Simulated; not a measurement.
Start of a relaxation of Cd(Se,Te) alloy cell Cd8Se5Te3 (zinc blende start), prepared with a machine-learned potential:

```xyz
16
Lattice="0.0000 6.3664 6.3664 6.3674 -0.0010 6.3674 6.3664 6.3664 0.0000" Properties=species:S:1:pos:R:3 pbc="T T T"
Cd     0.0069    -0.0069     0.0069
Cd     3.2567     3.1097     0.0871
Cd     3.1778     0.1548     3.1778
Cd     6.2116     3.1886     3.1778
Cd     0.0871     3.1097     3.2567
Cd     3.2567     6.2793     3.2567
Cd     3.1778     3.1886     6.2116
Cd     6.2905     6.4423     6.2905
Se     1.5595     1.5891     1.5595
Se     4.7773     4.8069     1.5595
Se     4.8090     1.5574     4.8090
Te     7.9905     4.7424     4.7740
Se     1.5595     4.8069     4.7773
Se     4.7438     7.9891     4.7438
Te     4.7740     4.7424     7.9905
Te     7.9905     7.9589     7.9905
```

These are PBE (plane waves to 420 eV, PAW) values and carry that method's errors. Scalar-relativistic, without spin–orbit coupling. Its k-point mesh 4×4×4, Fermi–Dirac width 0.01 eV.

Held fixed: nothing of the cell; free forces relaxed under 0.03 eV/Å.

**Question.** What does it relax into, and how much energy is released?

**Answer.** The energy falls by 0.044 eV, and the end has space group R3m, which the start had and the run cannot lower.

```xyz
16
Lattice="0.0000 6.3591 6.3591 6.3563 0.0028 6.3563 6.3591 6.3591 0.0000" Properties=species:S:1:pos:R:3 pbc="T T T"
Cd     0.0087    -0.0087     0.0087
Cd     3.2379     3.1211     0.0694
Cd     3.1753     0.1266     3.1753
Cd     6.2325     3.1837     3.1753
Cd     0.0694     3.1211     3.2379
Cd     3.2379     6.2896     3.2379
Cd     3.1753     3.1837     6.2325
Cd     6.2929     6.4252     6.2929
Se     1.5805     1.5924     1.5805
Se     4.7667     4.7786     1.5805
Se     4.7797     1.5793     4.7797
Te     7.9608     4.7574     4.7655
Se     1.5805     4.7786     4.7667
Se     4.7524     7.9657     4.7524
Te     4.7655     4.7574     7.9608
Te     7.9608     7.9527     7.9608
```
